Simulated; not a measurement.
Results of PBE (PAW) for antifluorite Rb2S.

The input as run:

Input:
```yaml
crystal:
  lattice:
    - [0.0, 3.916868578, 3.916868578]
    - [3.916868578, 0.0, 3.916868578]
    - [3.916868578, 3.916868578, 0.0]
  atoms:
    - { symbol: Rb, position: [0.25, 0.25, 0.25] }
    - { symbol: Rb, position: [0.75, 0.75, 0.75] }
    - { symbol: S, position: [0.0, 0.0, 0.0] }
basis:
  ecutwfc: 520
  ecutrho_ratio: 4
  xc_grid: 2
kpoints:
  mp_grid: { grid: [8, 8, 8] }
hamiltonian:
  xc: pbe
  dispersion: none
  pseudopotentials: { kind: paw }
scf:
  occupations: { method: fermi_dirac, width: 0.01 }
  convergence: { dr2_threshold: 0.0000000003 }
output:
  forces: true
  stress: true
  eigenvalues: true
```

From the output:

```
Crystal: 3 atoms, lattice volume = 120.184 Å³
Basis set: ecut = 520 eV, 3287 PW (Γ), exchange–correlation on 90×90×90 points (8 copies of the dense FFT grid, shifted against one another)
Bands: 16, of which v1, the nominal top of the filled ones, is band 12 counted from 1 (11 counted from 0)
Symmetry: 48 space group operations
Space group: Fm-3m (ITA 225), of the structure as read, at distance tolerance 4.9e-5 Å
k-points: 29 of 512
Functional: x = pbe(κ = 0.804, μ = 0.2195149727645171), c = pbe(β = 0.06672455060314922)
SCF iter   1: F=—  HF=-7439.808230 eV  |F-HF|=—  |Δ(HF+E_count)|=         —  Δρ=2.28e-4  dr2=6.15e-5
SCF iter   2: F=—  HF=-7439.809034 eV  |F-HF|=—  |Δ(HF+E_count)|=   8.04e-4  Δρ=1.28e-4  dr2=1.24e-5
  ...
SCF iter   6: F=—  HF=-7439.809244 eV  |F-HF|=—  |Δ(HF+E_count)|=   2.51e-7  Δρ=1.98e-6  dr2=3.37e-9
SCF iter   7: F=-7439.809244 eV  HF=-7439.809244 eV  |F-HF|=1.41e-10  |Δ(HF+E_count)|=   1.42e-8  Δρ=2.76e-7  dr2=5.36e-11
SCF 1 converged in 7 iterations: F = -7439.809244 eV  dr2 = 5.36e-11
SCF converged after 7 iterations
Free energy (F): -7439.809244 eV
Internal energy: -7439.809244 eV  (E = F + TS)
E sigma→0 (E₀):  -7439.809244 eV
Fermi energy:    4.034948 eV
--- Forces (eV/Å), atoms counted from 1 ---
  atom   1  Rb    -0.00000000    -0.00000000     0.00000000
  atom   2  Rb    -0.00000000     0.00000000     0.00000000
  atom   3  S     -0.00000000     0.00000000     0.00000000
--- Stress (GPa, compression-positive) ---
       -0.004281      -0.000000       0.000000
        0.000000      -0.004281       0.000000
        0.000000      -0.000000      -0.004281
  P = ⅓ Tr σ = -0.0043 GPa (-0.043 kbar)
```

Note: the volume lies 7 % above that of the published cell.

Computing time: about 6 core-seconds (a rough figure).
